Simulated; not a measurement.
For cubic perovskite KZnF3, PBEsol (plane waves, PAW) gives:

- lattice parameter a = 4.052 Å
- bulk modulus = 79.8 GPa
- cohesive energy = 3.88 eV/atom
- band gap at the measured cell = 3.71 eV
- high-frequency dielectric constant = 2.43
- elastic constant C11 = 135 GPa
- elastic constant C44 = 33.3 GPa
- polycrystal shear modulus = 36.5 GPa

What does r²SCAN (PAW) give for the same quantities?


- lattice constant a: 4.046 Å (shrinks by 0.1 %)
- bulk modulus: 84.6 GPa (increases by 6.0 %)
- cohesive energy: 3.83 eV/atom (shrinks by 0.05 eV/atom)
- band gap at the measured cell: 4.62 eV (increases by 0.91 eV)
- high-frequency dielectric constant: 2.27 (decreases by 6.6 %)
- elastic constant C11: 145 GPa (goes up by 7.4 %)
- elastic constant C44: 36.9 GPa (goes up by 11 %)
- Voigt–Reuss–Hill shear modulus: 39.9 GPa (increases by 9.3 %)

For comparison: lattice constant a 4.055 Å (measured, room temperature, no zero-point or thermal correction; as tabulated in Dubrovin et al. (2021), arXiv:2110.13026); bulk modulus 80 GPa (measured, temperature not stated, not corrected to a static lattice, (C11+2C12)/3; as tabulated in Vaitheeswaran et al. (2016), arXiv:1609.00541); high-frequency dielectric constant 2.17 (measured, room temperature, no zero-point or thermal correction; as tabulated in Dubrovin et al. (2021), arXiv:2110.13026); elastic constant C11 134 ± 1 GPa (measured, temperature not stated, no zero-point or thermal correction; as tabulated in Vaitheeswaran et al. (2016), arXiv:1609.00541); elastic constant C44 38.1 GPa (measured, temperature not stated, no zero-point or thermal correction; as tabulated in Vaitheeswaran et al. (2016), arXiv:1609.00541).

Changes are worked out from the printed values.

Unless a cell is named, each level is at its own relaxed cell (PBEsol 13.31, r²SCAN 13.25 Å³/atom).

Density-functional gaps are differences of (generalised) Kohn–Sham levels.

The program's density-functional and Hartree–Fock values are scalar-relativistic unless marked +SOC, with PAW data made under PBE.
